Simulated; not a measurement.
SiF4 (I-43m, No. 217), treated with PBE0 (PAW).

From the output:

```
WARN output.stress: scf.exx.energy_threshold = 1e-6 eV is looser than the 5e-8 eV advised for a stress under a hybrid functional (1e-8 eV for each atom of the …
Crystal: 5 atoms, lattice volume = 81.322 Å³
Basis set: ecut = 460 eV, 1865 PW (Γ), exchange–correlation on 72×72×72 points (8 copies of the dense FFT grid, shifted against one another)
Bands: 21, of which v1, the nominal top of the filled ones, is band 16 counted from 1 (15 counted from 0)
Symmetry: 24 space group operations
Space group: I-43m (ITA 217), of the structure as read, at distance tolerance 4.3e-5 Å
k-points: 16 of 216 (time reversal used)
Functional: x = pbe(κ = 0.804, μ = 0.2195149727645171), c = pbe(β = 0.06672455060314922), warm-up for x = 0.75 pbe(κ = 0.804, μ = 0.2195149727645171) + 0.25 exact, c = pbe(β = 0.06672455060314922)
SCF iter   1: F=—  HF=-3873.904155 eV  |F-HF|=—  |Δ(HF+E_count)|=         —  Δρ=1.11e-3  dr2=3.83e-4
SCF iter   2: F=-3873.904639 eV  HF=-3873.904476 eV  |F-HF|=1.63e-4  |Δ(HF+E_count)|=   3.21e-4  Δρ=5.20e-4  dr2=4.79e-5
Crystal: 5 atoms, lattice volume = 81.322 Å³
Initial density: handed on by an earlier stage of this run
Functional: x = 0.75 pbe(κ = 0.804, μ = 0.2195149727645171) + 0.25 exact, c = pbe(β = 0.06672455060314922)
  ...
Crystal: 5 atoms, lattice volume = 81.322 Å³
SCF iter   3: F=—  HF=-3874.466667 eV  |F-HF|=—  |Δ(HF+E_count)|=   2.26e-7  Δρ=9.37e-6  dr2=2.98e-8
SCF iter   4: F=-3874.466667 eV  HF=-3874.466667 eV  |F-HF|=7.59e-11  |Δ(HF+E_count)|=   1.11e-8  Δρ=6.29e-7  dr2=4.09e-10
SCF 3 converged in 4 iterations: F = -3874.466667 eV  dr2 = 4.09e-10
Free energy (F): -3874.466667 eV
Internal energy: -3874.466667 eV  (E = F + TS)
E sigma→0 (E₀):  -3874.466667 eV
Fermi energy:    0.015729 eV
--- Forces (eV/Å), atoms counted from 1 ---
  atom   1  Si    -0.00000000    -0.00000000    -0.00000000
  atom   2  F      0.05049567     0.05049567     0.05049567
  atom   3  F     -0.05049567    -0.05049567     0.05049567
  atom   4  F     -0.05049567     0.05049567    -0.05049567
  atom   5  F      0.05049567    -0.05049567    -0.05049567
--- Stress (GPa, compression-positive) ---
        0.244741       0.000000       0.000000
       -0.000000       0.244741       0.000000
        0.000000       0.000000       0.244741
  P = ⅓ Tr σ = 0.2447 GPa (2.447 kbar)
```

Problem. Write an input file that produces this run.

Solution. One answer among several that fit: 
Input:
```yaml
crystal:
  lattice:
    - [-2.72929, 2.72929, 2.72929]
    - [2.72929, -2.72929, 2.72929]
    - [2.72929, 2.72929, -2.72929]
  atoms:
    - { symbol: Si, position: [0.0, 0.0, 0.0] }
    - { symbol: F, position: [0.67, 0.67, 0.67] }
    - { symbol: F, position: [0.0, 0.0, 0.33] }
    - { symbol: F, position: [0.0, 0.33, 0.0] }
    - { symbol: F, position: [0.33, 0.0, 0.0] }
basis:
  ecutwfc: 460
  ecutrho_ratio: 4
  xc_grid: 2
kpoints:
  mp_grid: { grid: [6, 6, 6] }
hamiltonian:
  xc: pbe0
  dispersion: none
  pseudopotentials: { kind: paw }
scf:
  occupations: { method: fermi_dirac, width: 0.01 }
  convergence: { dr2_threshold: 0.0000000005 }
output:
  forces: true
  stress: true
  eigenvalues: true
```

The PAW data were made under PBE.

Note: cell and atoms aren't relaxed at this level (largest force 0.05 eV/Å, pressure 0.2 GPa).
